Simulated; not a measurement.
System: NiAs-type CoSb. Method: Hartree–Fock (plane waves, PAW).

Run with plane-wave cutoff 460 eV, 9×9×6 k mesh (along the axes of the cell as run), Fermi–Dirac smearing 0.05 eV, no spin polarisation, scalar-relativistic PAW data made under PBE.

Computed at the level's own relaxed cell.

Q: Estimate the lattice parameter a and lattice parameter c that the calculation returns.

A: 
- lattice parameter a = 3.987 Å
- lattice parameter c = 5.910 Å

Note: the run has no spin polarisation, so it can have missed a magnetic state.

Spin–orbit coupling is not included.

Cost on a shared machine: around 2.6 core-hours (rough).

The program is a code for electronic structure.
